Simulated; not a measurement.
Base system: GeO2 in the rutile structure (space group P4_2/mnm, No. 136).

```yaml
crystal:
  lattice:
    - [4.41054, 0.00000, 0.00000]
    - [0.00000, 4.41054, 0.00000]
    - [0.00000, 0.00000, 2.87016]
  atoms:
    - { symbol: Ge, position: [0.00000, 0.00000, 0.00000] }
    - { symbol: Ge, position: [0.50000, 0.50000, 0.50000] }
    - { symbol: O, position: [0.30600, 0.30600, 0.00000] }
    - { symbol: O, position: [0.80600, 0.19400, 0.50000] }
    - { symbol: O, position: [0.19400, 0.80600, 0.50000] }
    - { symbol: O, position: [0.69400, 0.69400, 0.00000] }
```

Cartesian axes are those of the cell as printed.

Computed with DFT with r2SCAN, PAW potentials and a 500 eV plane-wave cutoff, no spin-orbit coupling.

Strains are applied to the cell and any free atomic positions relax; under biaxial strain the out-of-plane vector relaxes too.

One change was made to it. Results:

```tsv
quantity	base	after
valence-band top at Γ (three highest levels, from the VBM)	0.00, -0.82, -0.82 eV	0.00, -0.81, -0.81 eV
pressure (mean of the normal stresses, compression positive)	0.00 GPa	2.29 GPa
band gap	2.51 eV	2.61 eV
gap character	direct at Γ	direct at Γ
```

Question: Which of these changes matches the shifts?
(A) biaxial strain −0.37 %, plane normal [001], relaxed out of plane
(B) uniaxial strain ε_xx = +2.49 %
(C) tensor shear ε_xy = −0.96 %
(D) biaxial strain −0.81 %, plane normal [001], relaxed out of plane

Answer: D, biaxial strain −0.81 %, plane normal [001], relaxed out of plane. For comparison, the band gap in the other runs: biaxial strain −0.37 %, plane normal [001], relaxed out of plane gives 2.55 eV; tensor shear ε_xy = −0.96 % gives 2.51 eV; uniaxial strain ε_xx = +2.49 % gives 2.27 eV.

No phonon test of stability was made. k-point labels follow each cell's own Brillouin zone.
